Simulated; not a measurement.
# Amorphous zirconia (Zr36O72)

The cell was made by melting and quenching with the CHGNet potential and then relaxed with DFT. O atoms were pushed apart under 1.9 Å during the dynamics, to hinder bonds among them. The hot cell started wider than the set density and was brought back towards it in steps. It is the lowest in DFT energy of 4 quenches. It is a model cell: composition and starting density were chosen by hand, and all elements were melted together. No dispersion term was used. It was annealed in between by ab initio MD, 121 steps of 2.0 fs from 1815 K.

Methods: PBE, scalar-relativistic without spin-orbit coupling; r2SCAN, scalar-relativistic without spin-orbit coupling; HSE06, scalar-relativistic without spin-orbit coupling. Geometry, pressure, stress and energy are those of the PBE run. Its sampling: a 2×2×2 Γ-centred mesh; Fermi-Dirac width 0.02 eV; no spin polarisation. Other functionals are single points at the zone centre (r2SCAN at 500 eV; exact exchange cut at the cell's faces), free to take moments where seeds were set. At PBE the levels at the filled edge of the gap are localised (band-tail or defect states), and the nearest spread-out levels lie 3.6 eV apart at the zone centre.

The number of atoms in the cell comes out as 108, the density (volume relaxed, without dispersion) is 5.28 g/cm³ and the volume per atom is 12.93 Å³. The pressure on a 2×2×2 Γ-centred mesh is 0.05 GPa, the largest force and stress component on that mesh (the relaxation ran on the zone centre alone) is 0.04 eV/Å and 0.8 GPa and the energy relative to monoclinic ZrO2 (lowest mix at this level among the phases computed, not always the ambient ones) is 0.154 eV/atom. The level gap on a 2×2×2 Γ-centred mesh (PBE) is 3.26 eV and the level gap at the zone centre (PBE) is 3.29 eV. The level gap at the zone centre (r2SCAN) is 3.73 eV and the level gap at the zone centre (HSE06) is 4.80 eV.

Neighbours within Zr-Zr 3.41 Å, Zr-O 2.92 Å, O-O 1.58 Å count as bonded. Two cations that share two anions don't count as bonded, nor two that share one unless they lie closer than Zr-Zr 3.32 Å.

```json
{
  "Mean coordination of Zr by anions": "6.56 (1 with 5, 15 with 6, 19 with 7, 1 with 8)",
  "Mean coordination of O": "3.28 (2 with 2, 48 with 3, 22 with 4)",
  "Mean Zr-O bond": "2.179 Å (spread 0.168 Å, 236 counted)",
  "Bond angle at Zr": "mean 101.9°, spread 29.5°"
}
```

Its density started from a set value of 5.32 g/cm³. The simulated quench (nominally 240 K/ps over its main leg) is rapid and tends to freeze in more defects than a deposited or slowly cooled glass has. A cell of this size samples the disorder only roughly. The volume was free in the relaxation, at fixed shape. Stress components on the final sampling reach 0.8 GPa.
